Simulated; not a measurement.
**The (11-23) surface of hcp Zn in its 1x1 cell, outermost plane spacing 0.52 Å in the ideal cut**

Calculation: PBE (plane waves to 420 eV, PAW).

Set-up: 21 atoms, 10.4 Å thick at the start (thin: gaps and levels are the slab's own); mesh 9x6x1; 0.1 eV smearing; dipole correction on; all atoms relaxed; no symmetry held; no spin, no spin-orbit, no U.

```json
{
  "surface energy (mean of both faces)": "39 meV/Å²",
  "surface_energy_before_relaxation": "1.01 J/m²",
  "work_function_of_the_top_face": "4.20 eV",
  "energy_released_by_relaxation": "1.45 eV",
  "cost": "roughly 60 core-minutes"
}
```
